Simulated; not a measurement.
Defect: interstitial Cu in beta Ga2O3, charge state +1. The step: Cu moves alone to another site; the atom moves 3.07 Å along (0.00, -1.00, 0.00) of the unit cell; the moving atom starts with neighbours 2 O at 1.82 Å and ends with 2 O at 1.82 Å. A PBE band (plane-wave PAW, the Γ point alone, 160 host sites, 62 SCF runs with any check of the saddle's order, static, no finite-size correction) gives a forward barrier of 0.84 eV. The check of the saddle point's order was inconclusive, and it lies on a symmetry element of the cell, where a band can be held. The charge state is imposed; whether it is stable for some Fermi level was not computed. Sites that were not tried may lie lower. The start lies 1.18 eV above the lowest site run (PBE).

Single points at the band's start and saddle point can refine it. Rough cost of one point, in units of the band's mean SCF on the same machine:

```
Level                                             Cost of one point
------------------------------------------------  -----------------
PBE, a 2×2×2 k-point mesh shifted by half a step           about 10
r2SCAN at 500 eV, the Γ point alone                         about 3
```

Which of these move the barrier by more than 0.1 eV, and how far does each move it?

Not one does. PBE, a 2×2×2 k-point mesh shifted by half a step: +0.06 eV; r2SCAN at 500 eV, the Γ point alone: +0.01 eV. Each functional is compared with PBE at the same k-points.

The program is a first-principles code.
